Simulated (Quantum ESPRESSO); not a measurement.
Quantum ESPRESSO 7.5, DFT, PBE, plane waves, SSSP 1.1.2 efficiency PBE: bcc Fe, atoms displaced, 2 atoms, spin-polarised from a ferromagnetic start (nspin = 2, starting_magnetization 0.3 on Fe). Basis and mesh were picked for this test and aren't claimed converged.

```
Quantity                                                     Value
---------------------------------  -------------------------------
cell                               2.87, 2.87, 2.87 Å; 90, 90, 90°
distance to the nearest atom                        2.45 to 2.45 Å
task                                                           scf
k mesh                                                       6×6×6
ecutwfc                                                      45 Ry
ecutrho                                                     360 Ry
occupations                                               smearing
smearing                                                        mv
degauss                                                    0.02 Ry
tprnfor                                                       true
tstress                                                      false
k-point pools (-nk)                                             24
diagonalization                                    david (default)
mixing_mode                                        plain (default)
mixing_beta                                          0.7 (default)
mixing_ndim                                            8 (default)
k-points computed (for each spin)                              112
bands                                                           20
electrons                                                       32
G-vectors of the density                                     18325
FFT grid                                                  36×36×36
```

Machine: one whole node, AMD EPYC (Zen 5), 96 cores on 1 socket, no SMT, 12 L3 cache groups; 94 cores' worth of CPU time may be used.

Each time is the median wall time of two to five repeats, run one at a time on the otherwise empty machine; start-up is included. Unless noted, each process is bound to its own block of adjacent cores. Build: conda-forge: Open MPI 5.0, OpenMP, OpenBLAS 0.3.34 (pthreads), FFTW, ScaLAPACK, ELPA. Other compilers and libraries give other times. Scratch files lie in a memory file system.

All on 24 ranks. The candidates, on 24 cores each, agree within 1.0 meV/atom in energy, 10 meV/Å in forces (largest component), 0.020 μB/atom in absolute magnetization:
A. conv_thr = 2e-08 Ry
B. conv_thr = 2e-07 Ry
C. conv_thr = 2e-06 Ry
D. conv_thr = 2e-09 Ry
E. conv_thr = 2e-13 Ry
F. conv_thr = 2e-05 Ry
G. conv_thr = 2e-11 Ry

Problem. Which choice gives the shortest wall time?

Solution. F and C and B, at 2.8 s to 3.0 s, level within 8 % or the scatter of repeats. At the other end E takes 1.6× as long.

```csv
candidate,wall time,repeats,SCF iterations
F,2.8 s,3 runs within 1 %,8
C,3.0 s,3 runs within 1 %,9
B,3.0 s,3 runs within 1 %,9
A,3.4 s,3 runs within 1 %,11
D,3.6 s,3 runs within 1 %,12
G,4.1 s,3 runs within 1 %,15
E,4.4 s,3 runs within 1 %,17
```

From the slowest to the fastest: The largest move is in potentials (v_of_rho, newd, PAW_pot): 1.3 s to 0.66 s.
